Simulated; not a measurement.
## WGe, response to strain and stress

The reference is a hypothetical WGe in the rock salt structure, relaxed with its cubic symmetry held (space group Fm-3m, No. 225; a = 5.1216 Å). Axes: x, y, z lie along the cube axes.

Atoms relax in every strained cell; under biaxial strain the out-of-plane vector relaxes, under stress the whole cell.

Calculations: r2SCAN, scalar-relativistic without spin-orbit coupling.

Candidates:
(a) isotropic strain −1.23 %
(b) strain (xx, yy, zz, yz, xz, xy) = (+1.14, −1.03, −0.25, −0.17, −0.79, +0.16) %
(c) biaxial strain −1.38 %, plane normal [111]
(d) biaxial strain −1.87 %, plane normal [001]

Notes on the quantities. energy relative to the base: free energy F.

Q: Order them by energy relative to the base, lowest first.

A: (c) biaxial strain −1.38 %, plane normal [111] (-1.0 meV/atom), (b) strain (xx, yy, zz, yz, xz, xy) = (+1.14, −1.03, −0.25, −0.17, −0.79, +0.16) % (+4.3 meV/atom), (a) isotropic strain −1.23 % (+14 meV/atom), (d) biaxial strain −1.87 %, plane normal [001] (+18 meV/atom)

The negative energy of (c) shows that the cubic reference is not a minimum: it is unstable against a rhombohedral distortion (compressed in the (111) plane, stretched along [111]). Relaxations keep the symmetry of their start, so the cubic cell does not find this distortion by itself.
